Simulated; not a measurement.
A 112-atom cell of F on the O site in Ta2O5 (C2/c), charge +1, off equilibrium (a step of a relaxation). These are PBE, PAW (plane waves to 420 eV) values and carry that method's errors. 2×2×2 shifted k-points, no spin polarisation. The relaxation began from host sites, with small random moves.

```
112
Lattice="12.923 0.000 0.163 0.000 9.852 0.000 -2.681 0.000 10.861" Properties=species:S:1:pos:R:3 pbc="T T T"
Ta     1.460     1.200     1.479
Ta     0.848     3.786     4.151
Ta     3.663     1.231     4.019
Ta     4.341     3.668     1.318
Ta     7.264     1.249     4.277
Ta     7.936     3.680     1.566
Ta    10.790     1.222     1.407
Ta    10.120     3.706     4.139
O     -0.331     0.541     1.350
O     -0.972     4.353     4.093
F      0.088     2.199     5.355
O      0.797     2.714     2.662
O      1.795     0.339     3.439
O      2.471     4.589     0.712
O      3.314     2.132     2.068
O      2.599     2.801     4.790
O      4.990     0.253     0.143
O      4.318     4.682     2.869
O      5.446     1.916     4.160
O      6.131     3.004     1.448
O      7.256     0.252     2.728
O      6.595     4.683     5.445
O      8.942     2.131     0.813
O      8.276     2.799     3.530
O      9.102     0.336     4.865
O      9.780     4.592     2.146
O     10.800     2.219     2.950
O     11.460     2.716     0.225
Ta     0.104     1.137     7.060
Ta    -0.541     3.714     9.647
Ta     2.353     1.257     9.462
Ta     2.995     3.664     6.736
Ta     5.931     1.247     9.715
Ta     6.590     3.694     7.001
Ta     9.412     1.204     6.846
Ta     8.775     3.729     9.552
O     -1.666     0.550     6.772
O     -2.336     4.372     9.495
O     -1.211     2.216    10.789
O     -0.535     2.683     8.068
O      0.456     0.325     8.869
O      1.096     4.570     6.138
O      1.963     2.118     7.489
O      1.308     2.799    10.210
O      3.643     0.248     5.576
O      2.967     4.676     8.284
O      4.134     1.936     9.588
O      4.783     3.005     6.857
O      5.921     0.249     8.159
O      5.248     4.676    10.872
O      7.609     2.133     6.243
O      6.933     2.802     8.951
O      7.776     0.338    10.299
O      8.441     4.597     7.587
O      9.451     2.215     8.371
O     10.143     2.702     5.665
Ta     1.452     6.135     1.460
Ta     0.797     8.607     4.176
Ta     3.687     6.187     4.013
Ta     4.332     8.598     1.304
Ta     7.266     6.180     4.278
Ta     7.929     8.606     1.569
Ta    10.785     6.137     1.415
Ta    10.139     8.652     4.116
O     -0.336     5.455     1.359
O     -1.000     9.333     4.091
O      0.125     7.148     5.350
O      0.781     7.648     2.614
O      1.804     5.294     3.415
O      2.466     9.509     0.719
O      3.308     7.058     2.064
O      2.635     7.739     4.777
O      4.986     5.170     0.150
O      4.313     9.600     2.861
O      5.464     6.863     4.163
O      6.126     7.934     1.436
O      7.264     5.172     2.735
O      6.594     9.611     5.453
O      8.935     7.054     0.812
O      8.268     7.724     3.526
O      9.123     5.261     4.870
O      9.784     9.518     2.156
O     10.793     7.144     2.962
O     11.456     7.638     0.253
Ta     0.114     6.132     6.906
Ta    -0.566     8.606     9.633
Ta     2.322     6.162     9.455
Ta     2.992     8.596     6.748
Ta     5.912     6.176     9.718
Ta     6.579     8.604     7.000
Ta     9.449     6.160     6.832
Ta     8.775     8.628     9.563
O     -1.680     5.466     6.788
O     -2.344     9.311     9.496
O     -1.235     7.123    10.765
O     -0.550     7.634     8.066
O      0.447     5.251     8.865
O      1.107     9.544     6.181
O      1.969     7.054     7.479
O      1.298     7.716    10.208
O      3.612     5.171     5.559
O      2.978     9.609     8.296
O      4.111     6.848     9.580
O      4.778     7.930     6.867
O      5.920     5.174     8.160
O      5.258     9.609    10.877
O      7.597     7.059     6.244
O      6.921     7.726     8.960
O      7.769     5.271    10.300
O      8.442     9.514     7.590
O      9.443     7.143     8.394
O     10.117     7.640     5.670
```

Question: Which atoms (counted from 1) feel the largest forces, and how much energy is released by the end of this relaxation?

Answer: 
| atom | Fx | Fy | Fz | size (eV/Å) |
|---|---|---|---|---|
| O40 | -0.12 | 0.45 | 0.30 | 0.56 |
| Ta58 | -0.04 | 0.43 | 0.23 | 0.48 |
| Ta29 | 0.11 | -0.37 | 0.23 | 0.45 |
| Ta86 | -0.19 | -0.35 | 0.19 | 0.44 |
Relaxation lowers the energy by 0.11 eV.
